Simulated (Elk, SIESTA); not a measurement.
An Elk input for a self-consistent single point of FeS2 (Pnnm, 6 atoms in the cell) (DFT, PBE, all-electron FP-LAPW, Elk's shipped species files, APW+lo basis with extra local orbitals):

```
tasks
  0

xctype
  20

tforce
  .true.

rgkmax
  8.0

gmaxvr
  18.0

lmaxapw
  10

lmaxo
  8

nxlo
  2

lorbcnd
  .true.

lradstp
  2

nrmtscf
  2.0

lmaxi
  4

stype
  0

swidth
  0.0001

maxscl
  100

avec
    8.3442935732    0.0000000000    0.0000000000
    0.0000000000   10.1748958365    0.0000000000
    0.0000000000    0.0000000000    6.3684885338

sppath
  './'

atoms
  2
  'Fe.in'
  2
  0.5000000000  0.5000000000  0.5000000000    0.0 0.0 0.0
  0.0000000000  0.0000000000  0.0000000000    0.0 0.0 0.0
  'S.in'
  4
  0.2995900000  0.8781800000  0.5000000000    0.0 0.0 0.0
  0.7004100000  0.1218200000  0.5000000000    0.0 0.0 0.0
  0.7995900000  0.6218200000  0.0000000000    0.0 0.0 0.0
  0.2004100000  0.3781800000  0.0000000000    0.0 0.0 0.0

ngridk
  4 3 5
```

Q: Write the same calculation as an input for SIESTA.

A: One input that does it (others would too):

```
# files in the folder: Fe.psml S.psml (PseudoDojo PBE standard)
SystemName  FeS2
SystemLabel FeS2

NumberOfAtoms                6
NumberOfSpecies              2
%block ChemicalSpeciesLabel
  1 26 Fe
  2 16 S
%endblock ChemicalSpeciesLabel
LatticeConstant              1.0 Bohr
%block LatticeVectors
     8.344293573    0.000000000    0.000000000
     0.000000000   10.174895837    0.000000000
     0.000000000    0.000000000    6.368488534
%endblock LatticeVectors
AtomicCoordinatesFormat      Bohr
%block AtomicCoordinatesAndAtomicSpecies
     4.172146787    5.087447918    3.184244267  1
     0.000000000    0.000000000    0.000000000  1
     2.499866912    8.935390026    3.184244267  2
     5.844426662    1.239505811    3.184244267  2
     6.672013698    6.326953729    0.000000000  2
     1.672279875    3.847942107    0.000000000  2
%endblock AtomicCoordinatesAndAtomicSpecies

XC.functional                GGA
XC.authors                   PBE
PAO.BasisSize                DZP
PAO.EnergyShift              0.005 Ry
MeshCutoff                   300 Ry
%block kgrid.MonkhorstPack
    4   0   0  0.0
    0   3   0  0.0
    0   0   5  0.0
%endblock kgrid.MonkhorstPack
OccupationFunction           FD
ElectronicTemperature        10 K

MaxSCFIterations             150
SCF.Mixer.Method             Broyden
SCF.Mixer.Weight             0.2
SCF.Mixer.History            8
SCF.DM.Tolerance             1.0E-04
Diag.ParallelOverK           true
WriteForces                  true
```

Basis settings and potentials, where a program has them, do not carry over. This input uses DFT, GGA PBE, numerical atomic orbitals DZP, PseudoDojo PBE standard norm-conserving potentials (rewritten from UPF to PSML).

The starting cell comes from a database of computed structures (which also holds hypothetical and non-ambient phases and stackings), without a prior relaxation at this level. Its lattice was rescaled by a random factor within 2.5 % of one. For this run, on top of that: lattice scaled by 0.98.
